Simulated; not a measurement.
# What x(Zr) = 0.5, 12 atoms, Pmmn does to HfO2

Start from HfO2 (space group P4_2/nmc, No. 137; a = 3.567 Å, c = 5.166 Å).

The other end (x = 1) is ZrO2 (space group P4_2/nmc, No. 137): 11.09 Å³/atom, gap 4.00 eV; this end may not be an ambient phase.

Modification: Zr replaces 50.0 % of the Hf, ordered in a cell of 12 atoms (starting symmetry Pmmn) and fully relaxed.

All numbers come from Kohn–Sham DFT with the PBEsol functional, run with PAW and 420 eV plane waves, no SOC. Γ-centred 9×9×4 mesh, Fermi–Dirac width 0.05 eV, for the changed cell.

* **Volume per atom**: 11.02 Å³ (base 10.96 Å³)
* **Shortest interatomic distance**: 2.065 Å (base 2.061 Å)
* **Band gap**: 4.17 eV (base 4.57 eV)
* **Gap character (in this cell's own zone, which can be folded)**: direct at Γ
* **Valence-band top at Γ (three highest levels, from the VBM)**: 0.00, -0.01, -0.09 eV
* **Mixing energy**: 0 meV/atom
* **Deviation of the volume from the linear (Vegard-type) interpolation**: 0.0 %
* **Bowing parameter b of this ordering, from Eg = [1−x] Eg[0] + x Eg[1] − b x [1−x]**: 0.4 eV

Each cell is one ordered arrangement of few atoms, which overstates ordering effects compared with a random alloy. Spin-orbit coupling, missing from the scalar runs, can matter with Hf. Stability against distortions was not tested. This is not the structure that HfO2 has at room temperature and ambient pressure. This is not the structure that ZrO2 has at room temperature and ambient pressure. k-point labels follow each cell's own Brillouin zone.
